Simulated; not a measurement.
# A computed series for Si: response to strain

The reference is Si in the diamond structure (space group Fd-3m, No. 227; a = 5.444 Å). Axes: x, y, z lie along the cube axes.

Strains are applied to the cell and any free atomic positions relax.

Computed with r2SCAN (PAW, spin-orbit coupling left out).

Candidates:
(a) uniaxial strain ε_zz = −2.50 %
(b) uniaxial strain ε_zz = −1.50 %
(c) uniaxial strain ε_zz = −2.00 %
(d) uniaxial strain ε_zz = −0.50 %
(e) uniaxial strain ε_zz = −3.00 %

Notes on the quantities. energy relative to the base: free energy F.

Question: Order them by energy relative to the base, highest first.

Answer: (e) uniaxial strain ε_zz = −3.00 % (+9.7 meV/atom), (a) uniaxial strain ε_zz = −2.50 % (+6.7 meV/atom), (c) uniaxial strain ε_zz = −2.00 % (+4.3 meV/atom), (b) uniaxial strain ε_zz = −1.50 % (+2.4 meV/atom), (d) uniaxial strain ε_zz = −0.50 % (+0.3 meV/atom)

No phonon test of stability was made.
